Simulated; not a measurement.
# Effect of isotropic strain +3.14 % on Ge

Consider Ge (space group P4_32_12, No. 96; a = 5.9290 Å, c = 6.9542 Å).

Now apply this change: the cell is scaled by 1.0314 in all directions; the atoms relax in the strained cell.

Method: plane-wave PAW DFT at the PBEsol level (unnamed code 420 eV), no SOC. Settings: 5×5×4 k-points, 0.05 eV Fermi–Dirac smearing.

| quantity | base | changed | shift |
|---|---|---|---|
| volume per atom | 20.37 Å³ | 22.35 Å³ | +1.98 Å³ |
| space group | P4_32_12 (No. 96) | P4_32_12 (No. 96) | – |
| shortest interatomic distance | 4.692 bohr | 4.804 bohr | +0.1125 bohr |
| energy relative to the base (free energy F) | 0 meV/atom | +31 meV/atom | +31 meV/atom |
| band gap (upper bounds from sampled k-points; the Fermi level lies in the gap in the base and just inside the conduction band in the changed cell) | 0.45 eV | 0.17 eV | -0.28 eV |
| largest internal atomic displacement | – | 0.095 Å | – |

No phonon test of stability was made. This is not the structure that Ge has at room temperature and ambient pressure. The zero or small gap of Ge under isotropic strain +3.14 % can change with the level of theory.
